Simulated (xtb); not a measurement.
xtb 6.7.1, GFN1-xTB: Mo(NH)(NtBu)(Br)(OSiH3) (CC(C)(C)[N]=[Mo](=[NH])([Br])[O][SiH3]), 23 atoms. The geometry is a generated start, not checked to be a minimum at this level.

```json
{
  "run_flags": "--grad",
  "method": "GFN1-xTB",
  "--acc": "1 (default)",
  "--etemp (K)": "300 (default)",
  "basis_functions": "84",
  "valence_electrons": "62"
}
```

```xyz
23

Mo    -1.6788     0.4192    -0.0842
N     -2.5908    -1.0125     0.2662
H     -2.9665    -1.9350     0.4622
N      0.0217     0.2506     0.2279
C      1.1737    -0.3264     0.7989
C      2.4213    -0.0879    -0.0630
C      1.3633     0.3169     2.1868
C      0.9273    -1.8375     0.9636
H      3.2948    -0.5271     0.4116
H      2.2852    -0.5401    -1.0435
H      2.5879     0.9789    -0.1914
H      2.2094    -0.1295     2.7011
H      1.5368     1.3859     2.0800
H      0.4574     0.1694     2.7772
H      1.7615    -2.3129     1.4708
H      0.0151    -1.9827     1.5442
H      0.7925    -2.2950    -0.0157
Br    -2.3640     2.0154     1.5631
O     -1.9337     1.0403    -1.7706
Si    -2.2632     1.5051    -3.2807
H     -3.4412     0.7471    -3.7303
H     -1.0636     1.2103    -4.0861
H     -2.5459     2.9474    -3.1879
```

Charge 0 and multiplicity 1 are set for this test and not shown to be the ground state.

One run each on 1 thread. Values of broydamp tried: 0.02, 0.05, 0.1, 0.2, 0.4 (default), 0.6, 0.8, 1.

How does the count of SCC iterations change with broydamp, and where is it least?

Fewest SCC iterations, within one of each other: 0.2 with 14, 0.4 (default) with 13. The count rises to 28 at 0.02. All converge to one solution.

| broydamp | SCC iterations | end |
|---|---|---|
| 0.02 | 28 | same solution |
| 0.05 | 20 | same solution |
| 0.1 | 18 | same solution |
| 0.2 | 14 | same solution |
| 0.4 (default) | 13 | same solution |
| 0.6 | 20 | same solution |
| 0.8 | 21 | same solution |
| 1 | 22 | same solution |
